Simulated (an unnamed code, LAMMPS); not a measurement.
## Ge well of 9 atomic layers along [001] in random Si0.2Ge0.8, interfaces graded over 4 layers

Cell 17.11 × 17.11 × 51.49 Å, Si106Ge542, 648 atoms. Prepared with Tersoff's 1989 multicomponent potential (SiCGe.tersoff) (LAMMPS): minimisation of the atomic positions in this fixed cell, which the potential finds too large (pressure −3.4 GPa). 

That structure was relaxed on in the same cell with PBE, support functions at accuracy medium on the grid of 370 eV in the unnamed code. Basis: localised support functions (accuracy medium) on a full density matrix. k-points: zone centre alone; occupations: Fermi-Dirac, 0.010 eV; spin polarisation not allowed. Spin-orbit coupling is left out.

Problem. What does DFT change in the classical structure?

Solution. The energy falls by 0.4 meV an atom over 3 steps; atoms move by 0.021 Å root mean square, 0.05 Å at most.
```tsv
quantity	classical minimum	after DFT steps
4-fold atoms (%)	100.0	100.0
spread of bond angles (°)	0.7	1.0
```
